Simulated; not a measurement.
The reference is KTaO3 in the cubic perovskite structure (space group Pm-3m, No. 221; a = 3.952 Å). Axes: x, y, z lie along the cube axes.

Computed with LDA/PAW, without spin-orbit coupling.

Strains are applied to the cell with its other strains held at zero, and any atomic positions left free by symmetry relax.

One change was made to it. Results:

```tsv
quantity	base	after
energy relative to the base (free energy F)	0 meV/atom	+19 meV/atom
```

### Question
What was done to the base?
(A) uniaxial strain ε_zz = −3.00 %
(B) uniaxial strain ε_zz = −1.20 %
(C) uniaxial strain ε_zz = −0.60 %
(D) uniaxial strain ε_zz = −2.40 %

### Answer
A, uniaxial strain ε_zz = −3.00 %. For comparison, the energy relative to the base in the other runs: uniaxial strain ε_zz = −1.20 % gives +2.9 meV/atom; uniaxial strain ε_zz = −0.60 % gives +0.7 meV/atom; uniaxial strain ε_zz = −2.40 % gives +12 meV/atom.

No phonon test of stability was made.
